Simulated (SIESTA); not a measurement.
A working SIESTA input for Te2Mo (P6_3/mmc, 6 atoms in the cell) (DFT, GGA PBEsol, numerical atomic orbitals TZP, PseudoDojo PBEsol standard norm-conserving potentials (rewritten from UPF to PSML)):

```
# files in the folder: Te.psml Mo.psml (PseudoDojo PBEsol standard)
SystemName  Te2Mo
SystemLabel Te2Mo

NumberOfAtoms                6
NumberOfSpecies              2
%block ChemicalSpeciesLabel
  1 52 Te
  2 42 Mo
%endblock ChemicalSpeciesLabel
LatticeConstant              1.0 Bohr
%block LatticeVectors
     6.651854856    0.000000000    0.000000000
    -3.325927428    5.760673244    0.000000000
     0.000000000    0.000000000   27.325984003
%endblock LatticeVectors
AtomicCoordinatesFormat      Bohr
%block AtomicCoordinatesAndAtomicSpecies
    -0.000003326    3.840450749   17.155799277  1
     3.325930754    1.920222494   10.170184726  1
     3.325930754    1.920222494    3.492807275  1
    -0.000003326    3.840450749   23.833176728  1
    -0.000003326    3.840450749    6.831496001  2
     3.325930754    1.920222494   20.494488002  2
%endblock AtomicCoordinatesAndAtomicSpecies

XC.functional                GGA
XC.authors                   PBEsol
PAO.BasisSize                TZP
PAO.EnergyShift              0.01 Ry
MeshCutoff                   300 Ry
%block kgrid.MonkhorstPack
    9   0   0  0.0
    0   9   0  0.0
    0   0   2  0.0
%endblock kgrid.MonkhorstPack
OccupationFunction           FD
ElectronicTemperature        10 K

MaxSCFIterations             150
SCF.Mixer.Method             Broyden
SCF.Mixer.Weight             0.2
SCF.Mixer.History            6
SCF.DM.Tolerance             1.0E-05
Diag.ParallelOverK           true
WriteForces                  true
```

The run converged in 19 iterations: free energy E − TS -15206.3057 eV; top of the valence band (on the code's own zero) -3.87 eV; gap on the k-point mesh 0.94 eV; pressure 1.37 GPa; largest force (vector length) 0.811 eV/Å. Each of these slips is then made, one at a time:

(1)
```diff
-SCF.DM.Tolerance             1.0E-05
+SCF.DM.Tolerance             1.0E-01
+SCF.H.Tolerance              1.0 eV
```

(2)
```diff
-MaxSCFIterations             150
+MaxSCFIterations             4
```

### Question
Predict the outcome of each change.

### Answer

(1) A convergence threshold that is too loose. The run converged in 6 iterations without an error; against the sound input the free energy rises by 1.4 meV/atom, the pressure hardly changes (1.37 to 1.36 GPa), the largest force hardly changes (0.811 to 0.820 eV/Å) and the gap on the mesh moves little (0.944 to 0.948 eV).

(2) An iteration limit that is too low. SIESTA stopped with an error after 4 iterations ("SCF_NOT_CONV: SCF did not converge in maximum number of steps (required)."). The energy had then reached -15206.135 eV, against -15206.306 eV in the converged run.

The starting cell comes from a database of computed structures (which also holds hypothetical and non-ambient phases and stackings), without a prior relaxation at this level. Its lattice was rescaled by a random factor within 2.5 % of one. Spin-orbit coupling is off. Values carry the incompleteness of an atom-centred basis.

Left out of this page: 3 runs of the series outside the window shown, repeating another row's setting, or not comparable; 2 runs of the series stopped by limits of time or memory.
